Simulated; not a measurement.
Consider MoS2 in the 2H-MoS2 type structure (space group P6_3/mmc, No. 194; a = 3.1090 Å, c = 11.7088 Å; layered, stacked along the Cartesian z axis).

The values are results of PBEsol-D3(BJ)/PAW, without spin-orbit coupling, not measurements.

Base values:

The valence-band top at Γ is 0.00, -0.96, -1.60 eV and the smallest direct gap is 1.79 eV.

Perturbation: a free-standing slab of 3 layers (9 atoms, 3 a layer) is cut normal to the stacking axis, with 15 Å of vacuum and the in-plane cell relaxed.

What does the calculation give for the valence-band top at Γ after the change?

The valence-band top at Γ (three highest levels, from the VBM) becomes 0.00, -0.34, -1.23 eV (base: 0.00, -0.96, -1.60 eV).

How does this affect the smallest direct gap?

The smallest direct gap grows by 0.03 eV (1.79 eV → 1.82 eV).

No phonon test of stability was made.
